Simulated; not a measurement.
The parent structure is Mg$_{2}$Ge in the anti-fluorite structure (space group Fm-3m, No. 225; a = 6.421 Å). Axes: x, y, z lie along the cube axes.

Method: PBE, PAW, 420 eV (spin-orbit coupling left out).

Strains are applied to the cell and any free atomic positions relax; under biaxial strain the out-of-plane vector relaxes too.

One change was made to it. Results:

```csv
quantity,base,after
energy relative to the base (free energy F),0 meV/atom,+4.3 meV/atom
"pressure (mean of the normal stresses, compression positive)",0.00 GPa,-1.20 GPa
```

Question: Which change produced these results?
A) biaxial strain +2.50 %, plane normal [111], relaxed out of plane
B) biaxial strain +0.83 %, plane normal [111], relaxed out of plane
C) biaxial strain +1.67 %, plane normal [111], relaxed out of plane

Answer: C, biaxial strain +1.67 %, plane normal [111], relaxed out of plane. For comparison, the energy relative to the base in the other runs: biaxial strain +0.83 %, plane normal [111], relaxed out of plane gives +1.1 meV/atom; biaxial strain +2.50 %, plane normal [111], relaxed out of plane gives +9.4 meV/atom.

Whether these cells are dynamically stable was not tested. The final runs are not spin-polarised.
